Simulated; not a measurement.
A computed series for SiC: point defects

Consider a 24-atom supercell of SiC in the wurtzite structure (space group P6_3mc, No. 186; a = 3.0919 Å, c = 5.0742 Å) at its relaxed geometry.

One neutral defect a cell, atoms relaxed at fixed cell.

Level of theory: PBE (PAW, scalar-relativistic without spin-orbit coupling), earlier PAW set.

```csv
variant,gap of the supercell,largest displacement of a host atom from its site in the perfect cell,pressure
perfect supercell,2.31 eV,–,0.0 GPa
"Sn on a Si site, symmetric start",2.40 eV,0.21 Å,8.7 GPa
"Pb on a Si site, symmetric start",2.36 eV,0.27 Å,11.3 GPa
"Si interstitial (started 1.73 Å from the nearest host atom), symmetric start",zero,0.56 Å,14.1 GPa
"W on a C site, symmetric start",0.25 eV,0.49 Å,11.1 GPa
"C on a Si site (antisite), symmetric start",2.15 eV,0.22 Å,-8.2 GPa
```

SiC itself is non-magnetic, and the perfect cell was run without spin polarisation; the defect cells were run with it, from a small starting moment. In so small a cell the defect repeats every few ångströms: this is an ordered compound, not a dilute defect. All cells were run on a Γ-centred 4 × 4 × 5 k-mesh, which misses the K point of the primitive cell, where wurtzite SiC has its conduction-band minimum: gaps can come out too large, and the small differences between the perfect, Sn and Pb cells may come from the mesh. For the case with no gap this mesh is coarse. The defect started on the undisplaced site; the defect cells have no symmetry (P1) to hold it there, but only this one start was relaxed, so a lower distorted geometry may exist. With Pb and W present, leaving out spin-orbit coupling can change the band edges. Starting moments died away, wholly or in part, for Sn on a Si site, Pb on a Si site, Si interstitial (started 1.73 Å from the nearest host atom) and W on a C site and more; another magnetic solution may exist.
